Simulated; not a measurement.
Cell and atoms of amorphous In9Ga9Zn9O36H: The frame is taken from the quench, at a set temperature of 300 K (mean kinetic temperature of the stretch 353 K), run with the CHGNet potential and a short-range wall. O atoms were pushed apart under 1.9 Å during the dynamics, to hinder bonds among them. The volume is set by the preparation, not predicted. It is a model cell: composition and starting density were chosen by hand, and all elements were melted together. Formal charges leave 1 electron over. The stretch lasted under a few ps.

```yaml
crystal:
  lattice:
    - [9.28391, 0.00000, 0.00000]
    - [0.00000, 9.28391, 0.00000]
    - [0.00000, 0.00000, 9.28391]
  atoms:
    - { symbol: In, position: [0.81186, 0.16997, 0.25508] }
    - { symbol: In, position: [0.71410, 0.32902, 0.65696] }
    - { symbol: In, position: [0.57748, 0.66199, 0.84179] }
    - { symbol: In, position: [0.23482, 0.88772, 0.72720] }
    - { symbol: In, position: [0.93977, 0.64527, 0.78100] }
    - { symbol: In, position: [0.45961, 0.01501, 0.08228] }
    - { symbol: In, position: [0.10564, 0.86768, 0.09562] }
    - { symbol: In, position: [0.27449, 0.52303, 0.90891] }
    - { symbol: In, position: [0.36101, 0.60067, 0.52403] }
    - { symbol: Ga, position: [0.33739, 0.98191, 0.44004] }
    - { symbol: Ga, position: [0.62974, 0.85101, 0.35641] }
    - { symbol: Ga, position: [0.92200, 0.03683, 0.85304] }
    - { symbol: Ga, position: [0.74427, 0.63423, 0.51676] }
    - { symbol: Ga, position: [0.46481, 0.61431, 0.17727] }
    - { symbol: Ga, position: [0.92907, 0.35167, 0.95940] }
    - { symbol: Ga, position: [0.09549, 0.25037, 0.69934] }
    - { symbol: Ga, position: [0.17550, 0.18170, 0.29739] }
    - { symbol: Ga, position: [0.49645, 0.28725, 0.36456] }
    - { symbol: Zn, position: [0.05339, 0.73889, 0.41926] }
    - { symbol: Zn, position: [0.55427, 0.04664, 0.76639] }
    - { symbol: Zn, position: [0.18856, 0.49408, 0.23577] }
    - { symbol: Zn, position: [0.27144, 0.20547, 0.96322] }
    - { symbol: Zn, position: [0.74453, 0.84342, 0.02786] }
    - { symbol: Zn, position: [0.83610, 0.57929, 0.16205] }
    - { symbol: Zn, position: [0.59527, 0.31535, 0.01048] }
    - { symbol: Zn, position: [0.97146, 0.41028, 0.45411] }
    - { symbol: Zn, position: [0.89853, 0.96436, 0.54832] }
    - { symbol: O, position: [0.03973, 0.83448, 0.85479] }
    - { symbol: O, position: [0.95507, 0.37988, 0.65841] }
    - { symbol: O, position: [0.88963, 0.99754, 0.05645] }
    - { symbol: O, position: [0.48156, 0.16965, 0.91889] }
    - { symbol: O, position: [0.03647, 0.19971, 0.89688] }
    - { symbol: O, position: [0.05425, 0.51485, 0.92380] }
    - { symbol: O, position: [0.23563, 0.80450, 0.50039] }
    - { symbol: O, position: [0.77440, 0.66041, 0.94456] }
    - { symbol: O, position: [0.42535, 0.47600, 0.31914] }
    - { symbol: O, position: [0.87558, 0.35527, 0.13659] }
    - { symbol: O, position: [0.47385, 0.40579, 0.60625] }
    - { symbol: O, position: [0.34928, 0.66745, 0.76661] }
    - { symbol: O, position: [0.75503, 0.32989, 0.87300] }
    - { symbol: O, position: [0.46985, 0.94773, 0.29796] }
    - { symbol: O, position: [0.91087, 0.74582, 0.57095] }
    - { symbol: O, position: [0.71342, 0.54754, 0.69522] }
    - { symbol: O, position: [0.82572, 0.53966, 0.37486] }
    - { symbol: O, position: [0.00717, 0.21175, 0.39206] }
    - { symbol: O, position: [0.33236, 0.19491, 0.42947] }
    - { symbol: O, position: [0.26971, 0.66041, 0.12700] }
    - { symbol: O, position: [0.68038, 0.27056, 0.44060] }
    - { symbol: O, position: [0.40283, 0.99457, 0.63509] }
    - { symbol: O, position: [0.56509, 0.74278, 0.51105] }
    - { symbol: O, position: [0.21928, 0.30294, 0.14313] }
    - { symbol: O, position: [0.59017, 0.21273, 0.18095] }
    - { symbol: O, position: [0.98419, 0.73047, 0.21763] }
    - { symbol: O, position: [0.76236, 0.04841, 0.71712] }
    - { symbol: O, position: [0.50070, 0.50746, 0.01304] }
    - { symbol: O, position: [0.26965, 0.32960, 0.77693] }
    - { symbol: O, position: [0.26525, 0.97233, 0.96367] }
    - { symbol: O, position: [0.64865, 0.71905, 0.20141] }
    - { symbol: O, position: [0.19140, 0.98307, 0.26905] }
    - { symbol: O, position: [0.13928, 0.54156, 0.43597] }
    - { symbol: O, position: [0.57329, 0.89068, 0.90828] }
    - { symbol: O, position: [0.78713, 0.96575, 0.37629] }
    - { symbol: O, position: [0.06085, 0.05363, 0.66601] }
    - { symbol: H, position: [0.40697, 0.35941, 0.67169] }
```

Level of theory: PBE, scalar-relativistic without spin-orbit coupling (plane waves to 420 eV, PAW). Sampling: the zone centre alone; Fermi-Dirac width 0.02 eV; collinear spin, started from a total moment of 1 μB (the moments died out). One k-point is coarse where levels lie close to the Fermi energy, as here: forces can move by some tenths of an eV/Å on a denser mesh.

Task: What static pressure (without the ions' kinetic part) does the frame have on this sampling and cutoff?

Result: 4.24 GPa

Task: Give the DFT forces beside those of the CHGNet potential, and the mean absolute difference of the components.

Result: 
```
atom     Fx     Fy     Fz  Fx CHGNet  Fy CHGNet  Fz CHGNet
----  -----  -----  -----  ---------  ---------  ---------
In1   -0.09  -0.24   0.84       0.04      -0.20       0.73
In2   -0.15  -1.65  -0.70      -0.23      -1.38      -0.51
In3   -0.87  -0.02  -0.42      -0.73       0.13      -0.29
In4   -0.69  -0.12   1.49      -0.75      -0.10       1.26
In5   -0.70  -0.43   0.11      -0.63      -0.40      -0.15
In6    0.24  -0.68  -0.02       0.23      -0.42      -0.13
In7   -0.18  -0.48  -0.57      -0.09      -0.44      -0.52
In8   -0.26  -0.90   1.16      -0.26      -0.85       1.11
In9   -0.04  -0.54   0.07      -0.07      -0.51       0.08
Ga10  -0.63  -0.27   0.44      -0.64      -0.18       0.32
Ga11   0.47   0.30  -0.24       0.46       0.12      -0.24
Ga12  -0.21  -0.70  -0.35      -0.03      -0.66      -0.32
Ga13  -0.95   0.64   0.50      -0.74       0.44       0.33
Ga14   0.56   0.22   0.23       0.37       0.37       0.41
Ga15   1.12   0.71  -1.68       1.06       0.60      -1.56
Ga16   0.91  -0.06   0.56       0.76      -0.06       0.32
Ga17  -0.22  -0.02  -0.58      -0.02      -0.15      -0.46
Ga18   1.01   0.63   0.04       0.64       0.46       0.14
Zn19   0.04  -0.47  -1.49       0.08      -0.45      -1.42
Zn20   0.49  -0.16  -0.75       0.39      -0.15      -0.53
Zn21  -0.01   0.12   0.18      -0.08       0.16       0.17
Zn22  -0.71  -0.23  -0.91      -0.49      -0.24      -0.80
Zn23   0.71   1.03   0.94       0.39       0.89       0.75
Zn24   0.31   0.21   0.53       0.24       0.15       0.45
Zn25   0.75   1.08  -0.95       0.62       0.97      -1.07
Zn26   0.06   0.24  -0.75       0.01       0.19      -0.74
Zn27  -0.37   0.94   0.67      -0.27       0.87       0.65
O28    0.04   0.48  -0.17      -0.05       0.50      -0.02
O29   -0.43   0.45  -0.05      -0.25       0.32       0.13
O30   -0.64   0.08  -0.14      -0.48       0.16      -0.27
O31   -0.56   0.33  -0.29      -0.61       0.16      -0.09
O32    0.53  -0.42  -0.07       0.42      -0.40      -0.07
O33   -0.85  -0.23   0.23      -0.69      -0.38       0.22
O34    0.58   0.43   0.52       0.74       0.35       0.59
O35    1.29  -0.51   0.52       1.22      -0.63       0.57
O36    0.06   0.78   0.24       0.21       0.55       0.24
O37   -0.66   0.94   2.61      -0.68       0.73       2.50
O38    1.04   0.79  -0.92       1.09       1.04      -0.97
O39    0.70   0.97  -1.19       0.66       0.87      -1.02
O40   -1.01  -0.40   0.37      -0.82      -0.43       0.39
O41    0.56  -0.19  -0.69       0.42      -0.09      -0.50
O42   -0.48   0.30   1.09      -0.47       0.45       1.02
O43    0.41   1.84  -0.53       0.32       1.71      -0.52
O44   -0.02  -0.91  -0.49      -0.21      -0.75      -0.36
O45   -0.81  -0.03  -0.32      -0.77       0.04      -0.29
O46   -0.47  -0.53  -0.44      -0.26      -0.40      -0.62
O47    0.85  -0.15  -0.60       0.82      -0.16      -0.69
O48    0.29  -0.26   0.53       0.14      -0.38       0.08
O49    0.30   0.25  -0.43       0.11       0.13      -0.50
O50    0.66  -0.97   0.10       0.55      -0.90       0.00
O51   -0.06   0.22   0.10      -0.08       0.15       0.29
O52   -0.67  -1.12   1.62      -0.56      -1.06       1.64
O53   -0.05  -0.39   0.00      -0.15      -0.30      -0.09
O54    1.03   0.20   0.20       1.16       0.32       0.20
O55   -0.45   0.16  -1.46      -0.25       0.19      -1.35
O56   -0.68  -0.25   0.04      -0.74      -0.10       0.13
O57   -0.07   0.40   0.21       0.06       0.33       0.06
O58   -1.27  -0.09  -0.29      -1.14      -0.10      -0.14
O59    0.23   1.09   0.75       0.28       1.05       0.77
O60    0.98  -0.58  -0.14       1.01      -0.59      -0.08
O61   -0.08  -1.22   1.05      -0.10      -1.12       0.99
O62    0.11   0.42  -0.43       0.00       0.47      -0.44
O63    0.14  -0.42  -0.54      -0.05      -0.31      -0.43
H64   -1.10  -0.63   0.66      -1.07      -0.60       0.69
```
(forces in eV/Å)
Mean absolute difference 0.102 eV/Å against an r.m.s. DFT component of 0.68 eV/Å.
